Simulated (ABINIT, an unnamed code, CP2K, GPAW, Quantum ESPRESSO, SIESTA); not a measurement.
# PbO₂ (P4_2/mnm, 6 atoms in the cell) computed with different codes at matched settings

Self-consistent single point.

```
CELL_PARAMETERS angstrom
      4.96000     0.00000     0.00000
      0.00000     4.96000     0.00000
      0.00000     0.00000     3.39000
ATOMIC_POSITIONS crystal
  Pb 0.00000 0.00000 0.00000
  Pb 0.50000 0.50000 0.50000
  O  0.30700 0.30700 0.00000
  O  0.80700 0.19300 0.50000
  O  0.19300 0.80700 0.50000
  O  0.69300 0.69300 0.00000
```

Shared settings, as the unnamed code writes them: kpoints.mp_grid.grid = 5 5 7; scf.occupations.method = gaussian; scf.occupations.width = 0.1 eV. Potentials and cutoffs stand in the table.

| code | model | pressure (GPa) | largest force (eV/Å) | cutoff |
|---|---|---|---|---|
| ABINIT | LDA (PW92), norm-conserving pseudopotentials (PseudoDojo nc-sr-04 LDA standard) | -0.76 | 0.063 | 42 Ha |
| SIESTA | LDA PW92, numerical atomic orbitals TZP, PseudoDojo LDA standard norm-conserving potentials (rewritten from UPF to PSML) | 1.13 | 0.134 | grid 400 Ry |
| GPAW | LDA (Perdew-Wang 92), GPAW PAW datasets LDA (gpaw-data 1.0.1) | – | 0.077 | 950 eV |
| CP2K | LDA (Pade form), GPW, DZVP-MOLOPT-SR-GTH basis, GTH-PADE potentials (GTH_POTENTIALS) | -6.34 | 0.234 | grid 450 Ry |
| Quantum ESPRESSO | LDA (PZ), GBRV 1.5 ultrasoft (LDA) pseudopotentials | -1.69 | 0.058 | 40 Ry |
| unnamed code | LDA (PW92), default PAW files made with PBE | -2.20 | 0.059 | default |

A dash marks a value that a program does not give, or that is left out as unsure.

On the unnamed code's run: spin-orbit coupling is off.

The spread over the programs that give each value: pressure within 7.47 GPa; largest force within 0.176 eV/Å.

SIESTA and CP2K use small atom-centred bases, whose incompleteness enters pressures, forces and empty levels differently from a plane-wave cutoff. CP2K's Pb potential also keeps the 5d electrons in the core (32 electrons in the cell, against 52 in Quantum ESPRESSO, GPAW and SIESTA), so its deviations can't be put down to the basis alone. The unnamed code's pressure is given at a fixed set of plane waves, as the other plane-wave codes print theirs; with its correction for the finite basis it is -1.38 GPa (the shift of 0.82 GPa shows how far the cutoff is from converged). The pressure of GPAW is left out: its cutoff lies under the one at which its stress was checked. The same LDA comes in different parametrisations, which differ slightly. In the pressure, SIESTA (by 2.82) and CP2K (by 4.64) lie more than 1 GPa from the median of the plane-wave programs. In the force vectors, CP2K (by 0.173) lies more than 0.08 eV/Å from the median of the plane-wave programs.

The starting cell has typed, rounded lattice constants, without a prior relaxation at this level.

Left out of this page: Elk and FLEUR (not drawn, or without a comparable value).

Keys are those of the unnamed code.
